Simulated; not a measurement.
The structure below was relaxed with PBEsol/PAW, no SOC.

Space group P2/m (No. 10); a = 6.8344 Å, b = 3.2331 Å, c = 12.0410 Å, α = γ = 90.00°, β = 92.04°

| atom | site | symmetry | x | y | z |
|---|---|---|---|---|---|
| Sb | 2n | m | 0.1322 | 0.5000 | 0.8433 |
| Sb | 2n | m | 0.1677 | 0.5000 | 0.3313 |
| Sb | 2m | m | 0.3659 | 0.0000 | 0.5939 |
| Sb | 2m | m | 0.3598 | 0.0000 | 0.0878 |
| Os | 2n | m | 0.5173 | 0.5000 | 0.2427 |
| Os | 1a | 2/m | 0.0000 | 0.0000 | 0.0000 |
| Si | 1c | 2/m | 0.0000 | 0.0000 | 0.5000 |

Problem. Write out a cell with all atoms.

Solution. 
```
Os3SiSb8
1.0
    6.83436     0.00000     0.00000
    0.00000     3.23305     0.00000
   -0.42851     0.00000    12.03338
Sb Os Si
8 3 1
Direct
  0.13221   0.50000   0.84328
  0.16769   0.50000   0.33132
  0.83231   0.50000   0.66868
  0.86779   0.50000   0.15672
  0.36585   0.00000   0.59394
  0.35985   0.00000   0.08785
  0.64015   0.00000   0.91215
  0.63415   0.00000   0.40606
  0.48273   0.50000   0.75734
  0.51727   0.50000   0.24266
  0.00000   0.00000   0.00000
  0.00000   0.00000   0.50000
```
This is the conventional cell.

These are small ordered cells, not random alloys; other orderings at the same x differ. Stability against distortions was not tested. All final runs are without spin polarisation. The cell was made from OsSb2 by this change: x(Si) = 0.25, 12 atoms, P2/m.
